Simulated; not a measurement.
In a free zigzag chain of Cs atoms, spin-degenerate bands cross the Fermi level 2 times between Γ and the zone edge.

Method: PBE (plane waves to 420 eV, PAW). Mesh 1×1×38. No spin polarisation, so a magnetic state wasn't tested. Periodic along z alone, in a cell 14 Å wide in the zigzag's plane and 11 Å across it. A hypothetical model. Only distortions within the start's symmetry and period were free. Pairing along the axis, which can open a gap, is among the distortions not tried.

Question: What are the conductance and the two-terminal resistance of a perfect, endless piece?

Answer: Each crossing on the half of the zone with k > 0 has a partner at −k, so it gives one mode in each direction. Counting spin there are 4 modes, each carrying e²/h = 38.74 μS. G = 4 × 38.74 = 155.0 μS and R = 1/G = 6.45 kΩ, whatever the length. Scattering by phonons, roughness and contacts can only raise R.
